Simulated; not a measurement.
(GaN)4/(ZnO)2 wurtzite (11-20) superlattice on GaN

A (11-20) superlattice of 4 layers of GaN and 2 of ZnO (both in the wurtzite type), in-plane lattice that of GaN; the cell holds Ga8N8Zn4O4.

Method: PBE (plane waves to 420 eV, PAW). Scalar-relativistic, without spin–orbit coupling; PBE gaps are too small against experiment. Its k-point mesh 4×5×3, Fermi–Dirac width 0.01 eV.

period: 9.76 Å
in-plane lattice vector: 5.574 Å
strain of bulk ZnO held on this lattice, in plane and along the normal: -1.87 and -0.95 %, then +1.58 %
PBE gap of the superlattice over the mesh and listed points off it: 1.31 eV

```yaml
crystal:
  lattice:
    - [5.57390, 0.00000, 0.00000]
    - [0.00000, 5.24372, 0.00000]
    - [0.00000, 0.00000, 9.75709]
  atoms:
    - { symbol: Ga, position: [0.99516, 0.00109, 0.00351] }
    - { symbol: N, position: [0.99645, 0.37059, 0.00219] }
    - { symbol: Ga, position: [0.67150, 0.50109, 0.00351] }
    - { symbol: N, position: [0.67022, 0.87059, 0.00219] }
    - { symbol: Ga, position: [0.50126, 0.99503, 0.16442] }
    - { symbol: N, position: [0.49800, 0.37145, 0.16369] }
    - { symbol: Ga, position: [0.16541, 0.49503, 0.16442] }
    - { symbol: N, position: [0.16867, 0.87145, 0.16369] }
    - { symbol: Ga, position: [0.00126, 0.99503, 0.32996] }
    - { symbol: N, position: [0.99800, 0.37145, 0.33069] }
    - { symbol: Ga, position: [0.66541, 0.49503, 0.32996] }
    - { symbol: N, position: [0.66867, 0.87145, 0.33069] }
    - { symbol: Ga, position: [0.49516, 0.00109, 0.49087] }
    - { symbol: N, position: [0.49645, 0.37059, 0.49219] }
    - { symbol: Ga, position: [0.17150, 0.50109, 0.49087] }
    - { symbol: N, position: [0.17022, 0.87059, 0.49219] }
    - { symbol: Zn, position: [0.00494, 0.99919, 0.65745] }
    - { symbol: O, position: [0.01223, 0.39066, 0.65805] }
    - { symbol: Zn, position: [0.66172, 0.49919, 0.65745] }
    - { symbol: O, position: [0.65443, 0.89066, 0.65805] }
    - { symbol: Zn, position: [0.50494, 0.99919, 0.83694] }
    - { symbol: O, position: [0.51223, 0.39066, 0.83633] }
    - { symbol: Zn, position: [0.16172, 0.49919, 0.83694] }
    - { symbol: O, position: [0.15443, 0.89066, 0.83633] }
```
